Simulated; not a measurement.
(AlSb)7/(ZnTe)7 zinc blende (110) superlattice on AlSb (the substrate's cell is 0.1 % off cubic on its mesh, so the two in-plane strains differ)

A (110) superlattice of 7 layers of AlSb and 7 of ZnTe (both in the zinc blende type), in-plane lattice that of AlSb; the cell holds Al7Sb7Zn7Te7; the substrate's cell, relaxed on its own mesh, departs from cubic by 0.1 %. Offsets are the edge of ZnTe less that of AlSb.

Method: PBE (plane waves to 420 eV, PAW). No spin–orbit coupling; with elements this heavy it can move edges by tenths of an eV. Its k-point mesh 6×4×1, Fermi–Dirac width 0.01 eV.

| Item | Result |
|---|---|
| period | 30.66 Å |
| in-plane lattice vector | 4.404 Å |
| PBE gap of the superlattice over the mesh and listed points off it | 0.91 eV |
| valence offset, ZnTe less AlSb (PBE) | -0.37 eV |
| conduction offset, ZnTe less AlSb (PBE) | -0.61 eV |
| alignment (PBE) | type II (staggered) |

```yaml
crystal:
  lattice:
    - [4.40354, 0.00000, 0.00000]
    - [0.00000, 6.21988, 0.00000]
    - [0.00000, 0.00000, 30.65626]
  atoms:
    - { symbol: Al, position: [0.00000, 0.99701, 0.00175] }
    - { symbol: Sb, position: [0.50000, 0.24337, 0.99980] }
    - { symbol: Al, position: [0.50000, 0.48590, 0.07221] }
    - { symbol: Sb, position: [0.00000, 0.73631, 0.07195] }
    - { symbol: Al, position: [0.00000, 0.98726, 0.14386] }
    - { symbol: Sb, position: [0.50000, 0.23717, 0.14408] }
    - { symbol: Al, position: [0.50000, 0.48718, 0.21576] }
    - { symbol: Sb, position: [0.00000, 0.73713, 0.21576] }
    - { symbol: Al, position: [0.00000, 0.98726, 0.28765] }
    - { symbol: Sb, position: [0.50000, 0.23717, 0.28744] }
    - { symbol: Al, position: [0.50000, 0.48590, 0.35931] }
    - { symbol: Sb, position: [0.00000, 0.73631, 0.35957] }
    - { symbol: Al, position: [0.00000, 0.99701, 0.42977] }
    - { symbol: Sb, position: [0.50000, 0.24337, 0.43172] }
    - { symbol: Zn, position: [0.50000, 0.49905, 0.50022] }
    - { symbol: Te, position: [0.00000, 0.75550, 0.50315] }
    - { symbol: Zn, position: [0.00000, 0.01680, 0.57382] }
    - { symbol: Te, position: [0.50000, 0.26362, 0.57388] }
    - { symbol: Zn, position: [0.50000, 0.51433, 0.64489] }
    - { symbol: Te, position: [0.00000, 0.76303, 0.64460] }
    - { symbol: Zn, position: [0.00000, 0.01435, 0.71576] }
    - { symbol: Te, position: [0.50000, 0.26264, 0.71576] }
    - { symbol: Zn, position: [0.50000, 0.51433, 0.78663] }
    - { symbol: Te, position: [0.00000, 0.76303, 0.78691] }
    - { symbol: Zn, position: [0.00000, 0.01680, 0.85770] }
    - { symbol: Te, position: [0.50000, 0.26362, 0.85763] }
    - { symbol: Zn, position: [0.50000, 0.49905, 0.93129] }
    - { symbol: Te, position: [0.00000, 0.75550, 0.92837] }
```
